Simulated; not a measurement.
# ZrN with two functionals, biaxial strain +1.17 %, plane normal [001], relaxed out of plane

The parent structure is ZrN in the rock salt structure (space group Fm-3m, No. 225; a = 4.5956 Å; relaxed with 0.1 eV smearing). Axes: x, y, z lie along the cube axes.

(Cell as relaxed with PBE.)

Levels (PAW, earlier PAW set): PBE (420 eV, without spin-orbit coupling); r2SCAN (500 eV, no spin-orbit coupling).

Each level relaxes its own structure.

```json
[
 {"base": "volume per atom", "PBE": "12.13 Å³", "r2SCAN": "12.06 Å³"},
 {"base": "lattice parameter a", "PBE": "4.596 Å", "r2SCAN": "4.587 Å"},
 {"base": "band gap", "PBE": "zero", "r2SCAN": "zero"}
]
```

Perturbation: biaxial strain +1.17 %, plane normal [001], relaxed out of plane (Cartesian); in-plane vectors clamped, the third vector and the atoms free.

```tsv
quantity	PBE	r2SCAN
shortest interatomic distance	2.287 Å	2.282 Å
mean in-plane stress (compression positive)	-6.4 GPa	-6.7 GPa
```

PBE's shortest interatomic distance lies 0.005 Å above r2SCAN's (0.2 %); PBE's in-plane stress lies 0.3 GPa above r2SCAN's. Neither level is exact; r2SCAN is the comparison here, not a measurement.

No phonon test of stability was made. All final runs are without spin polarisation. An odd electron count without spin: ZrN.
